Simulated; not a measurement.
# Computed paths: interstitial O in wurtzite GaN, neutral cell

System: interstitial O in wurtzite GaN (neutral cell). All values below come from PBE, PAW (plane waves to 420 eV).

Cell of 72 host sites held at the relaxed PBE lattice; a 2×2×2 k-point mesh shifted by half a step along c; Fermi-Dirac width 0.01 eV, spin-restricted; finite-size errors left in. Energies are static. The charge state is imposed; whether it is stable for some Fermi level was not computed. Sites that were not tried may lie lower.

Barriers: single points on a 3×3×3 k-point mesh shifted by half a step along c at the bands' geometries.

```csv
Route,Start site over the lowest site run (eV),Hop (Å),Forward barrier (eV),Backward barrier (eV),Neighbours at the start,Neighbours at the saddle,Saddle order,"Forward, on the band's own sampling (eV)"
O moves alone to another site,0.00,1.09,0.18,0.18,"Ga at 1.83, Ga at 1.98; N at 1.46 Å",Ga at 1.82; N at 1.47 Å,"not checked, on a symmetry element",0.18
```

The hop joins two equivalent sites beside the same Ga atom. Alone it doesn't carry O through the crystal, so its barrier isn't that of long-range diffusion, which needs further hops that aren't listed here.

Paths come from climbing-image nudged elastic band runs.  A band can be held on a symmetry element, so unchecked saddle points there may be too high.
